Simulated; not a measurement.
1T (CdI2-type) PtTe₂, treated with BLYP (PAW).

Numerical settings: plane-wave cutoff 520 eV, 18×18×12 k mesh (along the axes of the cell as run), Fermi–Dirac smearing 0.05 eV, scalar-relativistic PAW data made under PBE.

Response to changing the distance between layers that BLYP has let drift apart:

Shape and atoms are relaxed at each volume.

```csv
V (Å³/atom),P (GPa),smallest gap on the k mesh (eV),c (Å)
51.866,0.02,0.705,10.694
52.946,0.01,0.707,10.916
54.027,0.01,0.710,11.133
55.107,0.00,0.711,11.355
56.188,0.00,0.712,11.579
```

Note: BLYP has no dispersion term and doesn't hold the layers together here. Relaxation took the cell from 24.5 to 54.0 Å³/atom, so these rows describe nearly isolated layers, not the bulk crystal, which is a semimetal. The pressures are close to zero throughout, and neither an equilibrium volume nor a bulk modulus of PtTe₂ can be read from them.

Spin–orbit coupling is not included; with these elements it can move the gap by several tenths of an eV or more.

The program is an electronic-structure code.
